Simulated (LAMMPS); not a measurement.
Melts of SiC (zinc blende) cooled to 300 K at several rates.

Model: classical MD, pair style tersoff, file SiCGe.tersoff (SiCGe.tersoff-Si(D)-C), run in LAMMPS.

| cooling rate (K/s) | energy above the crystal | state | density | coordination number of C by Si | rough cost |
|---|---|---|---|---|---|
| 3e+12 | 0.447 eV/atom | glass | 2.39 g/cm³ (one sample) | 1.64 (counted to 2.34 Å) | 60 core-minutes |
| 1e+13 | 0.454 eV/atom | glass | 2.36 g/cm³ (one sample) | 1.60 (counted to 2.34 Å) | 12 core-minutes |
| 1e+14 | 0.516 eV/atom | glass | 2.43 g/cm³ (one sample) | 1.61 (counted to 2.34 Å) | 4 core-minutes |

Costs are rough and include melting and analysis.

Caution: at ambient pressure real SiC sublimes or decomposes before or as it melts, so this liquid is the model's.
